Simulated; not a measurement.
The parent structure is BeSe in the zinc blende structure (space group F-43m, No. 216; a = 5.178 Å). Axes: x, y, z lie along the cube axes.

Structures relaxed with Kohn–Sham DFT with the PBE functional, run with PAW and 420 eV plane waves, no spin-orbit coupling.

Base:

Simulated powder pattern, Cu Kα1, λ = 1.54056 Å (kinematic, ideal powder, no thermal factors, no anomalous dispersion; the 8 strongest lines at most, above 2 %, up to 2θ = 90°):

```tsv
2θ (°)	I/Imax (%)	hkl
29.87	100	(111)
34.62	42	(200)
49.77	40	(220)
59.13	42	(311)
62.04	10	(222)
73.04	6.4	(400)
80.85	17	(331)
83.42	13	(420)
```

Perturbation: tensile biaxial strain of 3.00 % in the plane normal to [001], as in epitaxy on a mismatched substrate; the out-of-plane cell vector and the atoms relax.

After the change:

Simulated powder pattern, Cu Kα1, λ = 1.54056 Å (kinematic, ideal powder, no thermal factors, no anomalous dispersion; the 8 strongest lines at most, above 2 %, up to 2θ = 90°):

```csv
2θ (°),I/Imax (%),hkl
29.53,100,(111)
33.58,30,(200)
35.49,13,(020)
48.23,14,(202)
49.66,26,(220)
57.57,29,(311)
60.09,13,(131)
80.51,11,(331)
```

The indices refer to the base's conventional cell; one index is shown for lines that coincide. The space group is now I-4m2 (No. 119).

No phonon test of stability was made.
